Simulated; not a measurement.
Band offsets of GaN less AlN at a (001) junction, both in the zinc blende type (AlN and GaN held in this type, which need not be the stable form) on the lattice of AlN strained by +1 %, plain interfaces, from a 6/6 superlattice relaxed at PBE. Every level ran on that geometry; hybrids on coarser meshes.

Values marked by level come from PBE (plane waves to 420 eV, PAW); r2SCAN (plane waves to 500 eV, PAW); HSE06 (plane waves to 420 eV, PAW); HSE06 with spin-orbit coupling (plane waves to 420 eV, PAW). Geometries and values that name no level are of the first. Values not marked SOC have no spin–orbit coupling; PBE gaps are too small against experiment. Its k-point mesh 8×8×1, Fermi–Dirac width 0.01 eV. HSE06 ran on meshes of its own (6×6×5, 6×6×4, 5×5×1, 5×5×4); its edges and gaps are taken over the mesh and over extra points off it, mostly where PBE has its edges.

```
level                     valence offset (eV)  conduction offset (eV)  alignment
------------------------  -------------------  ----------------------  ---------
PBE                                     +0.76                   -0.83     type I
r2SCAN                                  +0.82                   -0.97     type I
HSE06 edges, PBE line-up                    ?                       ?          ?
HSE06                                       ?                       ?          –
HSE06+SOC                                   ?                       ?          ?
```

Task: What belongs in the gaps?

Result: 
- HSE06 edges, PBE line-up, valence offset (eV): +0.86
- HSE06 edges, PBE line-up, conduction offset (eV): -0.70
- HSE06 edges, PBE line-up, alignment: type I
- HSE06, valence offset (eV): +0.82
- HSE06, conduction offset (eV): -0.75
- HSE06+SOC, valence offset (eV): +0.82
- HSE06+SOC, conduction offset (eV): -0.74
- HSE06+SOC, alignment: type I

Against the last row, PBE's valence offset differs by -0.06 eV and its conduction offset by -0.09 eV (PBE less that row).
